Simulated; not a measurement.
## InPd: response to strain

Take InPd in the CsCl type structure (space group Pm-3m, No. 221; a = 3.3063 Å; relaxed with 0.1 eV smearing) as the base. Axes: x, y, z lie along the cube axes.

Strains are applied to the cell and any free atomic positions relax; under biaxial strain the out-of-plane vector relaxes too.

Computed with PBE (plane waves to 420 eV, PAW, scalar-relativistic without spin-orbit coupling).

```json
[
 {"biaxial strain, plane normal [001], relaxed out of plane (%)": "-3", "out-of-plane strain (%)": "5.14"},
 {"biaxial strain, plane normal [001], relaxed out of plane (%)": "-2.5", "out-of-plane strain (%)": "?"},
 {"biaxial strain, plane normal [001], relaxed out of plane (%)": "-2", "out-of-plane strain (%)": "3.33"},
 {"biaxial strain, plane normal [001], relaxed out of plane (%)": "-1.5", "out-of-plane strain (%)": "2.48"},
 {"biaxial strain, plane normal [001], relaxed out of plane (%)": "-1", "out-of-plane strain (%)": "1.65"},
 {"biaxial strain, plane normal [001], relaxed out of plane (%)": "-0.5", "out-of-plane strain (%)": "0.83"},
 {"biaxial strain, plane normal [001], relaxed out of plane (%)": "0", "out-of-plane strain (%)": "0.00"}
]
```

Problem. Fit ε⊥ = −νε + γε² (strains in %) to the rows shown and predict the withheld row.

Solution. Least squares on the printed values gives ν = 1.60 (the biaxial Poisson response) and γ = 0.036 (largest residual 0.02 %); this predicts 4.23 %, and the run gives 4.22 %, in agreement.

Whether these cells are dynamically stable was not tested. The final runs are not spin-polarised.

The program is an electronic-structure code.
